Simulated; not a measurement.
# Band gap of CaO (Fm-3m, No. 225, 8 atoms in the cell; start mp-1079707) at several levels of theory

No measured value is used here.

Unless a cell is named, each level is at its own relaxed cell.

Task: Put these levels in order of the band gap that they give for CaO (Fm-3m, No. 225, 8 atoms in the cell; start mp-1079707), smallest first: HSE06, PBE0, PBEsol, r²SCAN.

Result: PBEsol (3.55 eV), r²SCAN (4.20 eV), HSE06 (5.31 eV), PBE0 (6.05 eV)

Computed values are for a static lattice.  Values are at the PBE-D3(BJ) cell. Cutoffs and k meshes differ between the levels. The program's density-functional and Hartree–Fock values are scalar-relativistic unless marked +SOC, with PAW data made under PBE.

A start named mp-… is a Materials Project structure, which need not be a measured phase.
